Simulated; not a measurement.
Data:

End structure of a constructed model of the (111) surface of fcc Rh, a pseudomorphic layer of Sn in the other hollow (bottom of the slab: a bare face, its two planes held):

```xyz
7
Lattice="2.7082 0.0000 0.0000 -1.3541 2.3454 0.0000 0.0000 0.0000 30.0000" Properties=species:S:1:pos:R:3 pbc="T T T"
Rh     0.0000     1.5636     8.2329
Rh     1.3541     0.7818    10.4442
Rh     0.0000     0.0000    12.6384
Rh     0.0000     1.5636    14.8560
Rh     1.3541     0.7818    17.0658
Rh     0.0000     0.0000    19.2997
Sn     1.3541     0.7818    21.6778
```

Set-up: 7 atoms, 13.5 Å thick at the start with caps and adatoms (thin: gaps and levels are the slab's own); mesh 16x16x1; 0.1 eV smearing; dipole correction on; 2 atoms held, the rest relaxed; held to the start's symmetry, so lower structures may exist; no spin, no spin-orbit, no U. In PBE it is, or lies within 0.01 eV a 1x1 cell of, the lowest of the 2 structures of its composition computed so far; subsurface sites and larger cells were not tried.

**Question.** What work function of the top face does PBE give?

**Answer.** 3.70 eV
